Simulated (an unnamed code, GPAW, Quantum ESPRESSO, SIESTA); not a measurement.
# In₃Cl (P6_3/mmc, 8 atoms in the cell) computed with different codes at matched settings

Self-consistent single point.

```yaml
crystal:
  lattice:
    - [6.66129, 0.00000, 0.00000]
    - [-3.33064, 5.76884, 0.00000]
    - [0.00000, 0.00000, 6.19359]
  atoms:
    - { symbol: In, position: [0.33020, 0.16510, 0.75000] }
    - { symbol: In, position: [0.66980, 0.83490, 0.25000] }
    - { symbol: In, position: [0.16510, 0.33020, 0.25000] }
    - { symbol: In, position: [0.83490, 0.66980, 0.75000] }
    - { symbol: In, position: [0.83490, 0.16510, 0.75000] }
    - { symbol: In, position: [0.16510, 0.83490, 0.25000] }
    - { symbol: Cl, position: [0.66667, 0.33333, 0.25000] }
    - { symbol: Cl, position: [0.33333, 0.66667, 0.75000] }
```

Shared settings, as the unnamed code writes them: kpoints.mp_grid.grid = 6 6 5; scf.occupations.method = fermi_dirac; scf.occupations.width = 0.1 eV. Potentials and cutoffs stand in the table.

| code | model | pressure (GPa) | largest force (eV/Å) | cutoff |
|---|---|---|---|---|
| SIESTA | LDA PW92, numerical atomic orbitals TZP, PseudoDojo LDA standard norm-conserving potentials (rewritten from UPF to PSML) | -4.39 | 0.096 | grid 400 Ry |
| unnamed code | LDA (PW92), PAW files made with PBE | -4.20 | 0.020 | default |
| Quantum ESPRESSO | LDA (PW92), PseudoDojo standard norm-conserving (LDA) pseudopotentials | -4.23 | 0.020 | 70 Ry |
| GPAW | LDA (Perdew-Wang 92), GPAW PAW datasets LDA (gpaw-data 1.0.1) | -4.39 | 0.015 | 600 eV |

No clean gap comes from SIESTA, the unnamed code, Quantum ESPRESSO and GPAW: levels at the Fermi energy touch, overlap or are partly filled at this smearing.

The spread over the programs that give each value: pressure within 0.19 GPa; largest force within 0.081 eV/Å.

SIESTA uses small atom-centred bases, whose incompleteness enters pressures, forces and empty levels differently from a plane-wave cutoff. The unnamed code's pressure is given at a fixed set of plane waves, as the other plane-wave codes print theirs.

On the base mesh (3 3 3) the same programs gave: the unnamed code pressure -4.26 GPa; Quantum ESPRESSO pressure -4.29 GPa; GPAW pressure -4.45 GPa; SIESTA pressure -4.45 GPa.

The starting cell comes from a database of computed structures (which also holds hypothetical and non-ambient phases and stackings), without a prior relaxation at this level. Its lattice was rescaled by a random factor within 2.5 % of one.

Keys are those of the unnamed code.
